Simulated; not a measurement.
Take ZnSe in the zinc blende structure (space group F-43m, No. 216; a = 5.7330 Å) as the base. Axes: x, y, z lie along the cube axes.

Calculations: PBE (PAW; 420 eV plane waves; no spin-orbit coupling), earlier PAW set.

Now apply this change: a free-standing slab of 6 layers (12 atoms, 2 a layer) is cut normal to [110], with 15 Å of vacuum and the in-plane cell held at bulk.

Task: What happens to the change of the spacing d23 from its bulk value of 2.027 Å, excess energy per area of both faces and gap character?

Result: The change of the spacing d23 from its bulk value of 2.027 Å amounts to +2.2 %; the excess energy per area of both faces (slab less bulk energy over the cell's area: twice a surface energy) is 0.62 J/m²; the gap character is direct at Γ.

Slab and bulk use different k-meshes, which limits the precision of the excess energy. Stability against distortions was not tested. k-point labels follow each cell's own Brillouin zone.
